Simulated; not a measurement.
Surface: Si(111) 1x1 surface, 6 top atoms, 3 bilayers, bottom bilayer H-capped and fixed, every top atom capped by Br; cell 11.5 x 6.6 Å; about 7 Å thick over the host's atoms, 18 atoms held. The numbers are results of PBE-D3(BJ) (plane waves to 420 eV, PAW), not measurements. Sampling: 1x2x1 k points. Some slab states were started with spin and the others were run without it. No spin-orbit coupling. Slab thickness, cell and mesh are as stated and are not converged limits. No zero-point or entropy terms are included. Each state was relaxed from one prepared geometry.

One SiF3 a cell is brought to Si(111):Br. Relaxed result near the molecule:

```csv
atom,x (Å),y (Å),z (Å)
Br(31),5.940,3.216,13.272
Si(d0),4.844,3.947,15.003
F(d1),5.726,4.975,15.824
F(d2),4.451,2.746,15.958
F(d3),3.510,4.684,14.568
```

Q: What is the energy of this relaxed state against the free SiF3 and the slab before, what has formed, and how much of it is dispersion?

A: -1.14 eV (negative: downhill); the D3 term gives -0.13 eV of it, the free SiF3 being spin-polarised. SiF3 has pulled Br(31) off the surface and formed SiF3Br (Br(31)-Si(d0) 2.18 Å), which stays above a surface Si left without its Br. The energy is therefore that of Br abstraction, not of SiF3 bonding to the surface.
